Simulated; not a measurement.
## PbSe: x(Pt) = 0.5, 8 atoms, C2/m

The parent structure is PbSe in the rock salt structure (space group Fm-3m, No. 225; a = 6.1016 Å).

The other end (x = 1) is PtSe in the rock salt structure (space group Fm-3m, No. 225; a hypothetical phase, not in the database extracts checked): 17.69 Å³/atom, gap zero; this end may not be an ambient phase.

Now apply this change: a fraction x = 0.5 of the Pb sites is given to Pt, ordered in a cell of 8 atoms (starting symmetry C2/m) and fully relaxed.

The values are results of PBEsol, no SOC, not measurements. Γ-centred 12×12×7 mesh, Fermi–Dirac width 0.05 eV, for the changed cell.

| quantity | base | changed | shift |
|---|---|---|---|
| volume per atom | 28.39 Å³ | 21.90 Å³ | -6.500 Å³ |
| density | 8.37 g/cm³ | 10.62 g/cm³ | +2.25 g/cm³ |
| shortest interatomic distance | 3.051 Å | 2.553 Å | -0.498 Å |
| band gap | 0.17 eV | zero | – |
| mixing energy (to 0.01 eV only: unlike meshes or grids) (against an end that may be hypothetical) | – | +0.11 eV/atom | – |
| mean first-shell distances | – | Pb–Se 2.969 Å (end compound 3.051 Å), Pt–Se 2.669 Å (end compound 2.606 Å) | – |

Cost of the whole job for the changed cell (relaxation, final SCF and bands): roughly 20 core-minutes.

These are small ordered cells, not random alloys; other orderings at the same x differ. With Pb present, leaving out spin-orbit coupling can change the band edges. No phonon test of stability was made. The final runs are not spin-polarised. PtPbSe2 has a high density of states at the Fermi level and may be magnetic at this level. The zero or small gap of PbSe can change with the level of theory.
